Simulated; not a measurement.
Band offset of GaAs/ZnTe (110) on GaAs by the potential line-up, from a (110) superlattice of 7 layers of GaAs and 7 of ZnTe (both in the zinc blende type), in-plane lattice that of GaAs; the cell holds Ga7As7Zn7Te7; the substrate's cell, relaxed on its own mesh, departs from cubic by 0.1 %. Offsets are the edge of ZnTe less that of GaAs.

Level of theory: PBE (plane waves to 420 eV, PAW). Spin–orbit coupling is left out; with elements this heavy it can move edges by tenths of an eV. Its k-point mesh 8×6×1, Fermi–Dirac width 0.01 eV.

```json
[
 {"quantity (eV)": "valence edge over the bulk's mean potential (PBE)", "GaAs": "1.587", "ZnTe": "1.662"},
 {"quantity (eV)": "conduction edge over the same (PBE)", "GaAs": "1.743", "ZnTe": "2.308"}
]
```

In the superlattice the mean electrostatic potential energy in ZnTe lies +0.281 eV against that in GaAs (PBE).

Problem. Work out the offsets and the type of alignment.

Solution. Valence: 1.662 − (1.587) + (+0.281) = +0.356 eV. Conduction: 2.308 − (1.743) + (+0.281) = +0.846 eV. At this level the junction comes out as type III (broken gap), as the valence edge of ZnTe lies above the conduction edge of GaAs. That rests on PBE's gap of GaAs, 0.156 eV, which is far too small; with a realistic gap the same valence offset would give a staggered alignment (type II).
